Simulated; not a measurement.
Here is the system:

```
BaZrO3
1.0
    4.25252     0.00000     0.00000
    0.00000     4.25252     0.00000
    0.00000     0.00000     4.21375
Ba Zr O
1 1 3
Direct
  0.00000   0.00000   0.00000
  0.50000   0.50000   0.50000
  0.50000   0.00000   0.50000
  0.00000   0.50000   0.50000
  0.50000   0.50000   0.00000
```

No spin polarisation.

Level of theory: PBE (PAW, no spin-orbit coupling). k-mesh 8×8×8 (Γ-centred); smearing 0.05 eV (Fermi–Dirac).

Q: Predict the in-plane stress, gap character and space group.

A: 
* **Mean in-plane stress (compression positive)**: -1.9 GPa
* **Gap character**: indirect, A → Γ
* **Space group**: P4/mmm (No. 123)

The cells carry an imposed strain or load. Whether these cells are dynamically stable was not tested. The cell was made from BaZrO₃ in the cubic perovskite structure (space group Pm-3m, No. 221) by this change: biaxial strain +0.60 %, plane normal [001], relaxed out of plane.
